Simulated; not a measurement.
Base system: GaAs in the zinc blende structure (space group F-43m, No. 216; a = 5.746 Å).

The other end (x = 1) is AlAs in the zinc blende structure (space group F-43m, No. 216): 23.50 Å³/atom, gap 1.50 eV.

All numbers come from PBE, no spin-orbit coupling.

Before the change:

The band gap is 0.16 eV.

One thing is altered: Al replaces 50.0 % of the Ga, ordered in a cell of 8 atoms (starting symmetry Cm) and fully relaxed.

Starting cell:

```xyz
8
Lattice="0.0000 -2.8685 -2.8685 -2.8685 -2.8685 5.7370 -5.7370 2.8685 -2.8685" Properties=species:S:1:pos:R:3 pbc="T T T"
As    -4.3028    -1.4343     1.4343
As    -7.1713    -1.4343    -1.4343
As    -4.3028     1.4343    -1.4343
As    -1.4343    -1.4343    -1.4343
Al     0.0000     0.0000     0.0000
Ga    -5.7370    -2.8685     2.8685
Ga    -2.8685    -2.8685     0.0000
Al    -5.7370     0.0000     0.0000
```

### Question
How does this affect the band gap and mean first-shell distances?

### Answer
The band gap rises by 0.78 eV to 0.94 eV; the mean first-shell distances comes out as Ga–As 2.489 Å (end compound 2.488 Å), Al–As 2.480 Å (end compound 2.480 Å).

These are small ordered cells, not random alloys; other orderings at the same x differ. No phonon test of stability was made. The zero or small gap of GaAs can change with the level of theory.
